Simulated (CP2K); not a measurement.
Sensitivity of a calculation on Rb (Pm-3m, 1 atom in the cell) to its settings

```
Rb
1.0
    4.49333     0.00000     0.00000
    0.00000     4.49333     0.00000
    0.00000     0.00000     4.49333
Rb
1
Direct
  0.00000   0.00000   0.00000
```

Base run A: CP2K 2026.2 with PBE, GPW, DZVP-MOLOPT-SR-GTH basis, GTH-PBE potentials (GTH_POTENTIALS), self-consistent single point.

Its settings: CUTOFF = 500 Ry; REL_CUTOFF = 40 Ry; SMEAR/METHOD = MARZARI_VANDERBILT; SIGMA = 0.272 eV; KPOINTS/SCHEME = MONKHORST-PACK 6 6 6; GAMMA_CENTERED = T; XC_FUNCTIONAL = PBE; Rb/BASIS_SET = DZVP-MOLOPT-SR-GTH; Rb/POTENTIAL = GTH-PBE-q9; METHOD = GPW; EPS_DEFAULT = 1e-10; NGRIDS = 5; SCF_GUESS = ATOMIC; EPS_SCF = 1e-06; MAX_SCF = 100; ADDED_MOS = 4; MIXING/METHOD = BROYDEN_MIXING; MIXING/ALPHA = 0.3; MIXING/NBUFFER = 8; MIXING/BETA = 1.5 1/bohr.

The starting cell was generated: these elements placed on a structure prototype, without a prior relaxation; it need not be a known phase or ordering of this composition. Its lattice was rescaled by a random factor within 2.5 % of one. Values carry the incompleteness of an atom-centred basis.

ΔF is the free energy per atom less that of run A. A dash stands where there is no value to compare (another energy zero or no entropy term, no result, no spin, no clean gap, or a mesh too coarse for one). Total energies depend on the potentials, the functional and any Hubbard or dispersion term, so they are compared only between runs that share all of them.

Runs F sample the zone with one or two k-points, far too few for so small a cell.

Run A gave: pressure (GPa) 0.32; basis size 14; ending converged.

Runs:
- B: KPOINTS/SCHEME: MONKHORST-PACK 6 6 6 → MACDONALD 3 3 3 0.1666666667 0.1666666667 0.1666666667; GAMMA_CENTERED: T → default
- C: XC_FUNCTIONAL: PBE → GGA_X_PW91 + GGA_C_PW91 [PW91]
- D: XC_FUNCTIONAL: PBE → GGA_X_WC + GGA_C_PBE [Wu-Cohen GGA]
- E: FULL_GRID: default → T
- F: KPOINTS/SCHEME: MONKHORST-PACK 6 6 6 → default; GAMMA_CENTERED: T → default
- G: ADDED_MOS: 4 → 9
- H: lattice scaled by 0.985; CUTOFF: 500 Ry → 300 Ry
- I: MIXING/METHOD: BROYDEN_MIXING → KERKER_MIXING
- J: MIXING/NBUFFER: 8 → 2
- K: Rb/BASIS_SET: DZVP-MOLOPT-SR-GTH → TZVP-MOLOPT-SR-GTH

Problem. What does run H change against A?

Solution. The free energy goes up by 9.5 meV/atom and the pressure goes from 0.32 to 0.46 GPa.

| run | ΔF (meV/atom) | pressure (GPa) | basis size | ending |
|---|---|---|---|---|
| A | 0.00 | 0.32 | 14 | converged |
| B | 123.0 | 0.53 | 14 | converged |
| C | – | 0.32 | 14 | converged |
| D | – | 0.22 | 14 | converged |
| E | 0.00 | 0.32 | 14 | converged |
| F | -952.7 | 0.74 | 14 | converged |
| G | 0.00 | 0.32 | 14 | converged |
| H | 9.5 | 0.46 | 14 | converged |
| I | – | – | 14 | not converged |
| J | 0.00 | 0.32 | 14 | converged |
| K | 5.9 | 0.26 | 18 | converged |
